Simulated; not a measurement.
**Effect of biaxial strain −1.67 %, plane normal [111], relaxed out of plane on PbSe**

Consider PbSe in the rock salt structure (space group Fm-3m, No. 225; a = 6.218 Å). Axes: x, y, z lie along the cube axes.

Now apply this change: compressive biaxial strain of 1.67 % in the plane normal to [111], as in epitaxy on a mismatched substrate; the out-of-plane cell vector and the atoms relax.

The values are results of PBE/PAW, no SOC, not measurements. Γ-centred 9×9×9 mesh, Fermi–Dirac width 0.05 eV.

```json
[
 {"quantity": "space group", "base": "Fm-3m (No. 225)", "changed": "R-3m (No. 166)", "shift": "–"},
 {"quantity": "shortest interatomic distance", "base": "3.109 Å", "changed": "3.092 Å", "shift": "-0.017 Å"},
 {"quantity": "energy relative to the base (free energy F)", "base": "0 meV/atom", "changed": "+3.7 meV/atom", "shift": "+3.7 meV/atom"},
 {"quantity": "pressure (mean of the normal stresses, compression positive)", "base": "-0.01 GPa", "changed": "0.80 GPa", "shift": "+0.81 GPa"},
 {"quantity": "band gap", "base": "0.43 eV", "changed": "0.18 eV", "shift": "-0.25 eV"},
 {"quantity": "gap character", "base": "–", "changed": "indirect, T → L", "shift": "–"},
 {"quantity": "smallest direct gap", "base": "0.43 eV", "changed": "0.36 eV", "shift": "-0.07 eV"},
 {"quantity": "valley order (the lowest conduction-band minima on the path, energy above the VBM, named in the base's zone)", "base": "L along ⟨111⟩ 0.43 eV; a point along ⟨110⟩, about 0.6 Å⁻¹ from Γ 1.22 eV", "changed": "L along [1-1-1] 0.18 eV; L along [111] 0.40 eV; a point along [1-10], about 0.6 Å⁻¹ from Γ 0.95 eV", "shift": "–"},
 {"quantity": "out-of-plane strain", "base": "–", "changed": "+1.67 %", "shift": "–"},
 {"quantity": "ratio −ε⊥/ε∥", "base": "–", "changed": "1.00", "shift": "–"},
 {"quantity": "mean in-plane stress (compression positive)", "base": "–", "changed": "+1.2 GPa", "shift": "–"}
]
```

Final structure (turned so that z lies along the plane normal):

```
CELL_PARAMETERS angstrom
      4.32321     0.00000     0.00000
      2.16161     3.74401     0.00000
      2.16161    -1.24800     3.64977
ATOMIC_POSITIONS crystal
  Pb 0.00000 0.00000 0.00000
  Se 0.00000 0.50000 0.50000
```

Spin-orbit coupling, missing from the scalar runs, can matter with Pb. Whether these cells are dynamically stable was not tested. A zero or small gap of PbSe under biaxial strain −1.67 %, plane normal [111], relaxed out of plane can be the functional's error rather than a property of the material. k-point labels follow each cell's own Brillouin zone.
